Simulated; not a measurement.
## (Al,Ga)2O3: Al5Ga7O18

A 30-atom cell of (Al,Ga)2O3 started in the corundum structure, site fractions Al 0.417, Ga 0.583, short-range order -0.03 in the first shell of the mixed sites (0 is random, a negative value favours unlike neighbours), space group P3 at the end, an ordered arrangement that its symmetry holds.

The mixing enthalpy is taken against the end members in the corundum type (which need not be the stable form of Ga2O3), relaxed in the same cell and mesh.

Levels used, each named beside its values: PBE (plane waves to 420 eV, PAW); HSE06 (plane waves to 420 eV, PAW). Geometries and values that name no level are of the first. Spin–orbit coupling is left out; PBE gaps are too small against experiment. Its k-point mesh 5×5×2, Fermi–Dirac width 0.01 eV. HSE06 ran on meshes of its own (4×4×1); its edges and gaps are taken over the mesh and over extra points off it, mostly where PBE has its edges.

volume per atom: 9.51 Å³
Ga–O bonds: 2.018 Å on average, from 1.918 to 2.119 (42)
Al–O bonds: 1.950 Å on average, from 1.880 to 2.031 (30)
mixing enthalpy per site of the mixed sublattice: 30 meV
departure of the mean lattice parameter from Vegard's line: under 0.15 %, inside the noise of the relaxations
PBE gap over the mesh and listed points off it: 3.43 eV
HSE06 gap (4×4×1 mesh): 5.17 eV

```
CELL_PARAMETERS angstrom
      4.95386     0.00000     0.00000
     -2.47693     4.29017     0.00000
      0.00000     0.00000    13.43044
ATOMIC_POSITIONS crystal
  Al 0.00000 0.00000 0.85564
  Ga 0.66667 0.33333 0.19073
  Ga 0.33333 0.66667 0.52055
  Al 0.00000 0.00000 0.34787
  Ga 0.66667 0.33333 0.69166
  Ga 0.33333 0.66667 0.02383
  Al 0.00000 0.00000 0.14614
  Ga 0.66667 0.33333 0.47379
  Ga 0.33333 0.66667 0.81670
  Ga 0.00000 0.00000 0.64504
  Al 0.66667 0.33333 0.98270
  Al 0.33333 0.66667 0.31397
  O  0.03260 0.67606 0.41013
  O  0.70207 0.00039 0.75384
  O  0.35584 0.31877 0.08317
  O  0.64346 0.96740 0.41013
  O  0.29831 0.29793 0.75384
  O  0.96293 0.64416 0.08317
  O  0.96928 0.33394 0.58206
  O  0.64996 0.66559 0.91872
  O  0.29234 0.98538 0.24922
  O  0.66606 0.63534 0.58206
  O  0.33441 0.98438 0.91872
  O  0.01462 0.30696 0.24922
  O  0.36466 0.03072 0.58206
  O  0.01562 0.35004 0.91872
  O  0.69304 0.70766 0.24922
  O  0.32394 0.35654 0.41013
  O  0.99961 0.70169 0.75384
  O  0.68123 0.03707 0.08317
```
